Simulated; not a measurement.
Sb-slab (2×2) on WS2 (√7×√7), started at parallel, shifted by (1/3,2/3) (WS2 trigonal-prismatic (1H); layers strained to one cell); the local minimum reached from a spacing of 2.9 Å, and another start can end elsewhere

These are PBE+D3(BJ) (plane waves to 420 eV, PAW) values and carry that method's errors. No spin–orbit coupling; with elements this heavy it can move edges by tenths of an eV. Its k-point mesh 5×5×1, Fermi–Dirac width 0.05 eV. A dipole correction is on.

The gap between facing atomic planes is 3.18 Å and the step of the vacuum level across the stack (top less bottom) comes out as -0.11 eV. The in-plane strain of Sb-slab against the same thin slab relaxed alone comes out as -1.3 %. The interaction energy of the frozen layers comes out as -24.7 meV/Å². The interaction energy without the D3 term at this geometry is +4.8 meV/Å² and the work functions of the lower and upper faces comes out as 4.11 and 4.01 eV. The electron and hole barriers of WS2, by shifting the isolated sheet's edges rigidly with the potential inside it comes out as 0.34 and 1.58 eV and the work function of the free Sb-slab face is 4.02 eV. The electron barrier by the Schottky–Mott rule, from the layers frozen as in the stack is 0.25 eV.

```
CELL_PARAMETERS angstrom
      8.35888     0.00000     0.00000
     -4.17944     7.23900     0.00000
      0.00000     0.00000    33.04000
ATOMIC_POSITIONS crystal
  S  0.23747 0.04786 0.26452
  S  0.38049 0.47632 0.26451
  S  0.52368 0.90417 0.26451
  S  0.66667 0.33333 0.26411
  S  0.81039 0.76253 0.26452
  S  0.95214 0.18961 0.26452
  S  0.09583 0.61951 0.26451
  W  0.19033 0.23849 0.31235
  W  0.33333 0.66667 0.31238
  W  0.47594 0.09526 0.31193
  W  0.61932 0.52406 0.31193
  W  0.76151 0.95184 0.31235
  W  0.90474 0.38068 0.31193
  W  0.04816 0.80967 0.31235
  S  0.23881 0.04879 0.36005
  S  0.38211 0.47670 0.36000
  S  0.52330 0.90541 0.36000
  S  0.66667 0.33333 0.35901
  S  0.80998 0.76119 0.36005
  S  0.95121 0.19002 0.36005
  S  0.09459 0.61789 0.36000
  Sb 0.16543 0.33085 0.45627
  Sb 0.16542 0.83457 0.45627
  Sb 0.66667 0.33333 0.45873
  Sb 0.66915 0.83458 0.45627
  Sb 0.33333 0.66667 0.50357
  Sb 0.33032 0.16498 0.50540
  Sb 0.83466 0.66968 0.50540
  Sb 0.83502 0.16534 0.50540
  Sb 0.49969 0.50054 0.57394
  Sb 0.49946 0.99915 0.57394
  Sb 0.00085 0.50031 0.57394
  Sb 0.00000 0.00000 0.57448
  Sb 0.16701 0.33402 0.62201
  Sb 0.16700 0.83299 0.62201
  Sb 0.66667 0.33333 0.62145
  Sb 0.66598 0.83300 0.62201
  Sb 0.33333 0.66667 0.69160
  Sb 0.33333 0.16667 0.69154
  Sb 0.83333 0.66667 0.69154
  Sb 0.83333 0.16667 0.69154
  Sb 0.50000 0.50000 0.73977
  Sb 0.50000 0.00000 0.73977
  Sb 0.00000 0.50000 0.73977
  Sb 0.00000 0.00000 0.73970
```
